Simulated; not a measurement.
Tetragonal perovskite PbTiO₃ was calculated with PBE (plane waves, PAW).

Run with plane-wave cutoff 520 eV, 10×10×8 k mesh (along the axes of the cell as run), Fermi–Dirac smearing 0.01 eV, no spin polarisation, scalar-relativistic PAW data made under PBE.

Response to compression and expansion:

Shape and atoms are relaxed at each volume.

| V (Å³/atom) | P (GPa) | direct gap at Γ (eV) | smallest gap on the k mesh (eV) | c (Å) |
|---|---|---|---|---|
| 13.532 | 1.83 | 3.150 | 1.885 | 4.575 |
| 13.814 | 0.92 | 3.147 | 1.926 | 4.684 |
| 14.096 | 0.00 | 3.144 | 1.969 | 4.783 |
| 14.378 | -0.89 | 3.142 | 2.014 | 4.874 |
| 14.660 | -1.72 | 3.142 | 2.061 | 4.958 |

The fundamental gap (1.97 eV at the equilibrium volume, with added k points) lies elsewhere than Γ–Γ.

Note: the cell is over a tenth larger than the published one (another phase or state, or a fault of the published cell, is possible).

Spin–orbit coupling is not included; with these elements it can move the gap by several tenths of an eV or more.
